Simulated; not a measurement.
Adsorption energy and surface dipole of Cl on the 1x1 (100) surface of rock-salt LiF (cut with top plane F + Li), one in a 2x2 cell, started at the site 'top Li', worked from the runs' numbers; total energies count from the potentials' own zero.

Host crystal: rock-salt LiF, with a band gap (PBE, scalar-relativistic without spin-orbit coupling).

Level of theory: PBE (plane waves to 420 eV, PAW).

Set-up: 33 atoms, 6.1 Å thick at the start under the adsorbate (thin: gaps and levels are the slab's own); mesh 4x4x1; 0.01 eV smearing; dipole correction on; 16 atoms held, the rest relaxed; symmetry of the start imposed; spin-polarised, ending with 1.0 μB a cell, as for one unpaired electron; orders that need a larger cell were not tried, no spin-orbit, no U, no dispersion correction. The slab with Cl shows no gap over 0.04 eV on its mesh; this may come from the imposed fourfold symmetry, which keeps the two in-plane 3p orbitals of Cl degenerate, and a start of lower symmetry could end lower in energy. It is one chosen start, not shown to be the lowest state of the adsorbate.

```csv
quantity,value
slab with the adsorbate,-17335.548 eV
"clean slab, same cell and mesh",-16257.507 eV
"reference, ½ Cl2(g)",-1079.444 eV
area of the cell,33.10 Å²
change of the step from the bottom to the top vacuum level,0.581 eV
```

### Question
What is the adsorption energy against this reference?

### Answer
E(slab + adsorbate) − E(slab) − E(reference) = 1.40 eV, so in this state the adsorbate is less stable than in the reference, at a coverage of 3.02 a nm².

### Question
What dipole does adsorption add to the slab along the outward normal (Helmholtz relation, ε₀ = 0.005526 e/(V·Å))?

### Answer
p = −ε₀·A·ΔV = -0.106 e·Å = -0.51 D; its negative end points to the vacuum, which raises the vacuum level.
